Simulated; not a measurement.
## Effect of x(N) = 0.667, 12 atoms, P1 on TaAs

Base system: TaAs (space group I4_1md, No. 109; a = 3.4632 Å, c = 11.7348 Å).

The other end (x = 1) is TaN (space group I4_1md, No. 109; a hypothetical phase, not in the database extracts checked): 10.93 Å³/atom, gap 0.62 eV; this end may not be an ambient phase.

One thing is altered: N replaces 66.7 % of the As, ordered in a cell of 12 atoms (starting symmetry P1) and fully relaxed.

Computed with PBE, no SOC, earlier PAW set. Settings: 8×6×6 k-points, 0.05 eV Fermi–Dirac smearing, for the changed cell.

| quantity | base | changed | shift |
|---|---|---|---|
| volume per atom | 17.59 Å³ | 13.55 Å³ | -4.046 Å³ |
| band gap | zero | 0.11 eV | – |
| gap character (in this cell's own zone, which can be folded) | – | indirect, k = (1/4, -1/2, -1/3) in the run's primitive reciprocal basis → k = (-1/2, 0, 1/3) in the run's primitive reciprocal basis | – |
| mixing energy (to 0.01 eV only: unlike meshes or grids) (against an end that may be hypothetical) | – | +0.41 eV/atom | – |

Final structure:

```xyz
12
Lattice="4.4125 0.0000 0.0000 0.0190 5.9365 0.0000 2.1062 2.6416 6.2061" Properties=species:S:1:pos:R:3 pbc="T T T"
Ta     4.4679     7.4993     3.8996
Ta     2.1604     6.7134     1.9853
Ta     4.3030     0.1433     0.1516
Ta     3.2820     2.8832     0.2029
Ta     3.4024     4.7589     4.0163
Ta     1.0128     3.9930     2.1050
N      4.3196     1.6087     1.7255
N      4.3687     3.6398     6.0503
As     2.2222     2.6166     3.8212
N      3.2925     4.7011     1.7710
As     3.1851     6.5278     5.8190
N      5.4495     5.5436     3.6035
```

These are small ordered cells, not random alloys; other orderings at the same x differ. With Ta present, leaving out spin-orbit coupling can change the band edges. Stability against distortions was not tested. All final runs are without spin polarisation. A zero or small gap of Ta3AsN2 and TaAs can be the functional's error rather than a property of the material. k-point labels follow each cell's own Brillouin zone.
